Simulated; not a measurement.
```
CELL_PARAMETERS angstrom
      3.65456     0.00000     0.00000
     -1.82728     3.16494     0.00000
      0.00000     0.00000    30.01284
ATOMIC_POSITIONS crystal
  Be 0.00000 0.00000 0.00009
  Se 0.00000 0.00000 0.07515
  Be 0.66667 0.33333 0.10021
  Se 0.66667 0.33333 0.17485
  Be 0.33333 0.66667 0.19982
  Se 0.33333 0.66667 0.27450
  Be 0.00000 0.00000 0.29963
  Se 0.00000 0.00000 0.37469
  Be 0.33333 0.66667 0.39991
  Se 0.33333 0.66667 0.47492
  Be 0.00000 0.00000 0.50015
  Se 0.00000 0.00000 0.57516
  Be 0.33333 0.66667 0.60022
  Se 0.33333 0.66667 0.67486
  Be 0.66667 0.33333 0.69998
  Se 0.66667 0.33333 0.77504
  Be 0.33333 0.66667 0.80026
  Se 0.33333 0.66667 0.87527
  Be 0.66667 0.33333 0.90033
  Se 0.66667 0.33333 0.97497
```

Calculation: PBE (plane waves to 420 eV, PAW). Scalar-relativistic, without spin–orbit coupling; PBE gaps are too small against experiment. Its k-point mesh 9×9×2, Fermi–Dirac width 0.01 eV.

**Question.** Which polytype is this, and how does it compare with the cubic form?

**Answer.** BeSe 10H (hcchhhchhc), stacking ACBABABCBC, hexagonality 60 %, space group P3m1 (a stacking that need not occur in nature); +3.3 meV/atom against 3C, layer spacing over a = 0.8212 (ideal 0.8165).
